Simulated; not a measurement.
The reference is a 14-atom supercell of Cd in the hcp (Mg type) structure (space group P6_3/mmc, No. 194; a = 3.016 Å, c = 5.819 Å) at its relaxed geometry.

Computed with plane-wave PAW DFT at the PBE level (unnamed code 420 eV), no spin-orbit coupling.

For the base:

| Property | Result |
|---|---|
| Pressure | 0.0 GPa |
| Mean distance from the defect site to its nearest host atoms | 3.02 Å |

The change: one Cd atom is removed, atoms relaxed at fixed cell, starting from a slightly rattled geometry.

**Question.** Predict the new pressure, mean distance from the defect site to its nearest host atoms and largest displacement of a host atom from its site in the perfect cell.

**Answer.** The pressure goes from zero to -0.9 GPa; the mean distance from the defect site to its nearest host atoms falls by 0.041 Å (3.02 Å → 2.97 Å); the largest displacement of a host atom from its site in the perfect cell is 0.46 Å.

The cell is small, so the values are those of an ordered compound at a high defect concentration; dilute-limit values will differ. The defect cell is not spin-polarised.
